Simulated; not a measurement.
Related cells compared by their work function (top / bottom face where they differ).

Cell A: a slab of Ir (fcc, Fm-3m) cut along (111), 5 atoms, hexagonal cell of 2.74 Å (6.5 Å²), symmetry P-3m1 within 0.02 Å, 8.8 Å thick under 16 Å of vacuum, in-plane vectors held at the crystal's; planes from bottom to top: Ir × 5; all atoms within 0.5 Å of the crystal's sites, in a cell too small to show a reconstruction; spin state with PBE: run without spin, k-point mesh 19×19×1.
```
CELL_PARAMETERS angstrom
      2.73751     0.00000     0.00000
      1.36876     2.37076     0.00000
      0.00000     0.00000    24.94068
ATOMIC_POSITIONS crystal
  Ir 0.33333 0.33333 0.32281
  Ir 0.66667 0.66667 0.41059
  Ir 0.00000 0.00000 0.50000
  Ir 0.33333 0.33333 0.58941
  Ir 0.66667 0.66667 0.67719
```

Cell B: a stack of composition Ta6Ir20N6 built on Ir (fcc, Fm-3m) (111), with 20 atoms on that crystal's sites, 32 atoms, hexagonal cell of 5.48 Å (26.0 Å²), symmetry P1 within 0.02 Å, 14.7 Å thick under 17 Å of vacuum, in-plane vectors held at the crystal's, which may strain the added film; planes from bottom to top: Ir4 × 5 | Ta3 | N3 | Ta3 | N3; spin state with PBE: run without spin, k-point mesh 8×8×1.
```xyz
32
Lattice="5.4750 0.0000 0.0000 -2.7375 4.7415 0.0000 0.0000 0.0000 31.6009" Properties=species:S:1:pos:R:3 pbc="T T T"
Ir    -0.0215     4.7055     8.2602
Ir    -1.3901     3.9179    10.4487
Ir     2.7247     3.1275    12.6654
Ir     2.6772    -0.0353    14.8981
Ir    -1.4454     3.8469    17.1531
Ir     1.3443     2.3369     8.2598
Ir    -0.0237     1.5465    10.4492
Ir     4.0794     0.7479    12.6640
Ir     1.3686     2.3707    14.9004
Ir     0.0504     1.5356    17.1541
Ir     2.7160     4.7072     8.2609
Ir     1.3472     3.9149    10.4466
Ir    -0.0217     3.1266    12.6719
Ir     5.4522    -0.0309    14.9040
Ir     1.3097     3.9977    17.1951
Ir     4.0849     2.3376     8.2610
Ir     2.7146     1.5460    10.4404
Ir     1.3414     0.7639    12.6638
Ir     4.1003     2.3020    14.9018
Ir     2.7119     1.5330    17.2921
N      2.6577     1.6195    20.7942
N     -0.9363     4.6722    22.9730
Ta    -0.9005     4.7388    19.4487
Ta     3.6234     3.0712    22.2154
N     -0.0756     3.0507    20.6752
N      4.5468     1.5151    22.9723
Ta     4.4727     1.5251    19.4470
Ta     0.8832     4.6901    21.8116
N      2.7804     4.7009    20.6676
N      1.7960     3.1107    22.9759
Ta     1.8161     3.0636    19.4450
Ta     0.9167     1.5093    22.2162
```

Plane-wave PAW calculations with the program, its PAW set soft_1, cutoff 420 eV, 500 eV for r2SCAN. The structures are at rest with PBE, within the held lattices; other levels are single points on them. Neutral cells; Fermi-Dirac smearing of at most 0.10 eV in the solids, energies taken to zero width. The lattices are those relaxed with PBE or held as stated, so at other levels the solids can be strained, which adds to the spread. Larger cells are relaxed from a start prepared with the learned potential CHGNet, on a coarser mesh till forces fall under 0.03 eV/Å, which some starts already meet. No structure search was made; lower ones may exist. The runs are scalar-relativistic, without spin-orbit coupling. No Hubbard U is applied. Values are for these cell sizes. A dispersion term ran beside these levels; it doesn't touch the electrons. Vacuum level less Fermi level; the slabs are metallic.

Problem. Give the work function (top / bottom face where they differ) (eV) at the level r2SCAN, cell by cell.

Solution. 
```json
[
 {"system": "A", "r2SCAN": "5.56"},
 {"system": "B", "r2SCAN": "5.51 / 5.54"}
]
```

With r2SCAN the top face's value differs by no more than 0.05 eV between the cells.

Problem. Does the picture change with the functional?

Solution. 
```tsv
system	PBE
A	5.52
B	5.46 / 5.49
```

Hardly: with PBE the top face's value of A exceeds that of B by 0.06 eV, much as with r2SCAN (0.05 eV).
